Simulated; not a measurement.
Start from MoS2 in the 3R-MoS2 type structure (space group R3m, No. 160; a = 3.175 Å, c = 18.585 Å (hexagonal axes); layered, stacked along the Cartesian z axis).

Calculations: r2SCAN+rVV10, no spin-orbit coupling.

Base values:

| Quantity | Value |
|---|---|
| Smallest direct gap | 1.79 eV |
| Hole mass | 0.85 mₑ along k, 0.69 mₑ across (at T) |
| Gap character | indirect, T → k = (0.167, -1/2, -0.167) in the run's primitive reciprocal basis |
| Width of the top valence band | 1.81 eV |

One thing is altered: cell and atoms relaxed at a pressure of 1.5 GPa.

**Question.** Predict the new smallest direct gap.

**Answer.** The smallest direct gap rises by 0.033 eV, from 1.79 eV to 1.83 eV.

**Question.** Predict the new hole mass.

**Answer.** The hole mass becomes 0.90 mₑ along k, 0.59 mₑ across (at T) (base: 0.85 mₑ along k, 0.69 mₑ across (at T)).

**Question.** What happens to the gap character?

**Answer.** The gap character goes from indirect, T → k = (0.167, -1/2, -0.167) in the run's primitive reciprocal basis to indirect, T → Γ–S₀ (56 % along).

**Question.** How does this affect the width of the top valence band?

**Answer.** The width of the top valence band increases by 0.11 eV to 1.92 eV.

Load acts through the strain it causes; cell and atoms are relaxed under it. Effective masses come from finite differences of ±0.01 Å⁻¹. Along k means along the line from Γ to the band edge. Whether these cells are dynamically stable was not tested.
